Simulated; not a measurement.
Starting geometry of a relaxation of a model of amorphous Si$_{24}$O$_{48}$La, as a machine-learned potential (CHGNet) left it. It is a model cell: composition and starting density were chosen by hand, and all elements were melted together. Formal charges leave 3 electrons over.

```
CELL_PARAMETERS angstrom
     10.35252     0.00000     0.00000
      0.00000    10.35252     0.00000
      0.00000     0.00000    10.35252
ATOMIC_POSITIONS crystal
  Si 0.66559 0.45306 0.87546
  Si 0.82701 0.08969 0.16934
  Si 0.66854 0.99481 0.38344
  Si 0.29628 0.50840 0.88281
  Si 0.37515 0.81304 0.59827
  Si 0.48150 0.28529 0.77855
  Si 0.39342 0.90115 0.30523
  Si 0.90869 0.70473 0.01927
  Si 0.26073 0.10108 0.16309
  Si 0.54124 0.05805 0.09514
  Si 0.69008 0.23686 0.57463
  Si 0.49522 0.99961 0.80748
  Si 0.89094 0.32644 0.75823
  Si 0.04014 0.29124 0.24948
  Si 0.71420 0.89450 0.64594
  Si 0.04752 0.94341 0.01657
  Si 0.02364 0.44305 0.51511
  Si 0.94878 0.83726 0.77813
  Si 0.59097 0.63196 0.65782
  Si 0.03149 0.42622 0.99008
  Si 0.68750 0.57886 0.15446
  Si 0.14923 0.66123 0.65637
  Si 0.39008 0.64124 0.14258
  Si 0.75442 0.48966 0.43686
  O  0.06454 0.34810 0.39544
  O  0.44809 0.67433 0.60890
  O  0.18456 0.43001 0.96229
  O  0.17325 0.22431 0.20235
  O  0.36208 0.79665 0.19166
  O  0.18133 0.01343 0.05875
  O  0.91813 0.02384 0.05942
  O  0.80427 0.68770 0.13665
  O  0.67723 0.75399 0.70243
  O  0.80188 0.21130 0.69012
  O  0.42472 0.14042 0.80260
  O  0.79275 0.98984 0.28719
  O  0.40707 0.14091 0.11200
  O  0.63041 0.00355 0.72464
  O  0.72109 0.49732 0.28428
  O  0.52805 0.96912 0.96481
  O  0.79564 0.44909 0.78586
  O  0.96877 0.56897 0.96898
  O  0.96470 0.31040 0.90168
  O  0.54294 0.97419 0.26374
  O  0.55507 0.29155 0.63678
  O  0.86656 0.92217 0.67506
  O  0.65927 0.56553 0.53271
  O  0.76100 0.34002 0.47879
  O  0.41600 0.87466 0.45718
  O  0.13543 0.55544 0.53450
  O  0.59577 0.31202 0.88581
  O  0.85355 0.78251 0.89530
  O  0.68413 0.88069 0.48945
  O  0.28646 0.01539 0.29324
  O  0.05382 0.92489 0.85928
  O  0.90833 0.20768 0.23613
  O  0.22080 0.78478 0.59057
  O  0.37093 0.39455 0.80275
  O  0.65119 0.12437 0.46851
  O  0.01819 0.41728 0.15248
  O  0.69512 0.49359 0.02350
  O  0.37225 0.60320 0.98772
  O  0.68196 0.12918 0.11081
  O  0.90801 0.53674 0.45368
  O  0.40243 0.89717 0.72974
  O  0.23059 0.60318 0.77557
  O  0.54488 0.63821 0.17468
  O  0.57393 0.54942 0.79071
  O  0.99957 0.37244 0.65155
  O  0.00877 0.71050 0.70527
  O  0.28818 0.56125 0.23014
  O  0.02997 0.79372 0.08340
  La 0.09701 0.63252 0.28098
```

The numbers are results of PBE, scalar-relativistic without spin-orbit coupling (plane waves to 420 eV, PAW), not measurements. Sampling: the zone centre alone; Fermi-Dirac width 0.02 eV; collinear spin, started from a total moment of 1 μB (at the end a net moment of 1.0 μB). The cell may change its shape at fixed volume.

Cut-offs for bonds: Si-Si 2.60 Å, Si-O 1.90 Å, Si-La 3.20 Å, O-O 1.58 Å, O-La 3.00 Å, La-La 3.96 Å. Two cations that share two anions don't count as bonded, nor two that share one unless they lie closer than Si-Si 2.38 Å, Si-La 3.11 Å, La-La 3.85 Å.

Task: What does the relaxation do?

Result: The energy falls by 80 meV/atom in 42 steps, and the largest force component goes from 1.05 to 0.022 eV/Å. The run converged. Stress components of up to 1.6 GPa stay. Mean coordination at one set of cut-offs (metal atoms count anions alone where O, N, F or Cl are present): Si 3.96 to 3.96, O 2.08 to 2.06, La 5.00 to 5.00. A later run seeded with moments kept them.

Task: Which 6 atoms move most, and how (Å, apart from the cell's own change and a common shift)?

Result: 
```json
[
 {"atom": "O72", "dx": "0.78", "dy": "1.15", "dz": "1.20"},
 {"atom": "La73", "dx": "0.03", "dy": "1.36", "dz": "0.50"},
 {"atom": "O44", "dx": "0.37", "dy": "-1.04", "dz": "0.90"},
 {"atom": "O60", "dx": "0.44", "dy": "-1.02", "dz": "-0.49"},
 {"atom": "O42", "dx": "-0.56", "dy": "-0.64", "dz": "0.86"},
 {"atom": "O53", "dx": "1.15", "dy": "0.21", "dz": "0.17"}
]
```
